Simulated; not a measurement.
zinc blende AlN, (110) cell, strained to BP (AlN held in this type, which need not be the stable form; held in plane at the lattice of BP): strain +3.30 and +3.30 % in plane, -1.30 % along the normal after relaxing.

```yaml
crystal:
  lattice:
    - [3.21619, 0.00000, 0.00000]
    - [0.00000, 4.54849, 0.00000]
    - [0.00000, 0.00000, 3.07287]
  atoms:
    - { symbol: Al, position: [0.00000, 0.00228, 0.00000] }
    - { symbol: N, position: [0.50000, 0.24772, 0.00000] }
    - { symbol: Al, position: [0.50000, 0.50228, 0.50000] }
    - { symbol: N, position: [0.00000, 0.74772, 0.50000] }
```

Values marked by level come from PBE (plane waves to 420 eV, PAW); HSE06 (plane waves to 420 eV, PAW). Geometries and values that name no level are of the first. Spin–orbit coupling is left out; PBE gaps are too small against experiment. Its k-point mesh 10×7×10, Fermi–Dirac width 0.01 eV. HSE06 ran on meshes of its own (6×5×7); its edges and gaps are taken over the mesh and over extra points off it, mostly where PBE has its edges.

All levels ran on one geometry.

```csv
level,mesh,gap (eV),valence edge over the mean potential (eV),conduction edge (eV)
PBE,10×7×10,3.03,3.30,6.33
HSE06,6×5×7,(withheld),(withheld),(withheld)
```

Some entries are withheld; supply them.


- HSE06, gap (eV): 4.23
- HSE06, valence edge over the mean potential (eV): 2.38
- HSE06, conduction edge (eV): 6.61
